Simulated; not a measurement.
Pressure series in KBr

Start from KBr in the rock salt structure (space group Fm-3m, No. 225; a = 6.608 Å).

Cell and atoms are relaxed at each pressure.

Method: r2SCAN, no SOC.

Computed cases, in order: pressure −2 GPa; pressure −1 GPa; 0 GPa (base); pressure 0.3 GPa; pressure 0.7 GPa; pressure 1.5 GPa; pressure 3 GPa; pressure 5 GPa; pressure 7.5 GPa; pressure 10 GPa.

Between which two neighbouring cases does the gap turn between direct and indirect?

Between pressure 5 GPa (5.70 eV, direct at Γ) and pressure 7.5 GPa (5.91 eV, indirect, Γ → X). The whole series: pressure −2 GPa: 4.55 eV, direct at Γ; pressure −1 GPa: 4.86 eV, direct at Γ; 0 GPa (base): 5.07 eV, direct at Γ; pressure 0.3 GPa: 5.12 eV, direct at Γ; pressure 0.7 GPa: 5.18 eV, direct at Γ; pressure 1.5 GPa: 5.30 eV, direct at Γ; pressure 3 GPa: 5.49 eV, direct at Γ; pressure 5 GPa: 5.70 eV, direct at Γ; pressure 7.5 GPa: 5.91 eV, indirect, Γ → X; pressure 10 GPa: 5.79 eV, indirect, Γ → X.

Load acts through the strain it causes; cell and atoms are relaxed under it. Stability against distortions was not tested. The rock salt structure was kept throughout, though real KBr takes the CsCl structure well below 5 GPa, so the turn belongs to a hypothetical compressed rock salt phase. At 7.5 GPa the direct gap at Γ is 5.93 eV, so the conduction band edges at Γ and X nearly tie there.
